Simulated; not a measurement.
Results of PBE-D3(BJ) (plane waves, PAW) for As2S3 (P-1, No. 2).

**Question.** Predict the interlayer binding energy and layer repeat distance.

**Answer.** 
interlayer binding energy: 21.0 meV/Å²
layer repeat distance: 4.774 Å

Computed values are for the static lattice.
